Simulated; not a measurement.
Data:

End structure of the (211) surface of rock-salt SrO in its 1x1 cell (cut with top plane O + Sr, bottom plane O + Sr), outermost plane spacing 1.06 Å in the ideal cut:

```
CELL_PARAMETERS angstrom
      3.67360     0.00000     0.00000
      0.00000     8.99843     0.00000
      0.00000     0.00000    27.00000
ATOMIC_POSITIONS crystal
  O  0.50000 0.80998 0.31784
  Sr 0.50000 0.31220 0.31245
  O  0.00000 0.18928 0.34352
  Sr 0.00000 0.67853 0.34186
  O  0.50000 0.47830 0.37812
  Sr 0.50000 0.99063 0.37743
  O  0.00000 0.83227 0.42183
  Sr 0.00000 0.33076 0.42522
  O  0.50000 0.17003 0.46317
  Sr 0.50000 0.66909 0.45885
  O  0.00000 0.50000 0.50000
  Sr 0.00000 0.00000 0.50000
  O  0.50000 0.82997 0.53683
  Sr 0.50000 0.33091 0.54115
  O  0.00000 0.16773 0.57817
  Sr 0.00000 0.66924 0.57478
  O  0.50000 0.52170 0.62188
  Sr 0.50000 0.00937 0.62257
  O  0.00000 0.81072 0.65648
  Sr 0.00000 0.32147 0.65814
  O  0.50000 0.19002 0.68216
  Sr 0.50000 0.68780 0.68755
```

Set-up: 22 atoms, O11Sr11, 10.6 Å thick at the start; mesh 7x3x1; 0.025 eV smearing; dipole correction on; all atoms relaxed; symmetry of the start imposed; no spin, no spin-orbit, no U.

Predict the ionisation potential (bulk valence edge below the top vacuum level) from PBE.

3.83 eV

Give the surface energy (mean of both faces) at the level PBE.

1.44 J/m²

What is the computed electron affinity (the ionisation potential less the bulk band gap) (PBE)?

0.50 eV
